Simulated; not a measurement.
Response to strain in SrTiO3

Base system: SrTiO₃ in the cubic perovskite structure (space group Pm-3m, No. 221; a = 3.9364 Å). Axes: x, y, z lie along the cube axes.

Strains are applied to the cell and any free atomic positions relax.

All numbers come from PBE (plane waves to 420 eV, PAW, spin-orbit coupling left out).

Candidates:
(a) uniaxial strain ε_zz = +2.40 %
(b) uniaxial strain ε_zz = +0.60 %
(c) uniaxial strain ε_zz = +1.20 %

Base values:

```
Quantity    Value
--------  -------
Band gap  1.84 eV
```

Problem. Order them by band gap, highest first.

Solution. (b) uniaxial strain ε_zz = +0.60 % (1.82 eV), (c) uniaxial strain ε_zz = +1.20 % (1.80 eV), (a) uniaxial strain ε_zz = +2.40 % (1.75 eV)

Whether these cells are dynamically stable was not tested. The final runs are not spin-polarised. Many cubic perovskites are stable only at high temperature; tilts and polar distortions were not tested.

The program is an electronic-structure code.
